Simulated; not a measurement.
System: CsCl-type CoGa. Method: PBE (plane waves, PAW).

Settings: plane-wave cutoff 520 eV, 22×22×22 k mesh, Fermi–Dirac smearing of 0.035 eV width, no spin polarisation, scalar-relativistic PAW data made under PBE.

Computed at the level's own relaxed cell.

Hill averages of the elastic tensor: K = 176.8 GPa, G = 65.3 GPa. Volume 11.963 Å³/atom, mean atomic mass 64.328 u.

### Question
Work out the density, the sound velocities of a polycrystal and the elastic Debye temperature, and Pugh's ratio at this level.

### Answer
ρ = 1.66054 × 64.328/11.963 = 8.929 g/cm³. v_l = √[(K + 4G/3)/ρ] = 5.436 km/s and v_t = √(G/ρ) = 2.704 km/s. The mean follows from 3/v_m³ = 1/v_l³ + 2/v_t³: v_m = 3.034 km/s. Θ_D = (ħ/k_B) v_m (6π²/V)^(1/3) = 76.38 K Å s/km × 3.034 × 1.7043 Å⁻¹ = 395 K, counting all atoms of the cell. K/G = 2.71, to be set beside Pugh's rough bound of 1.75 between brittle and ductile metals.
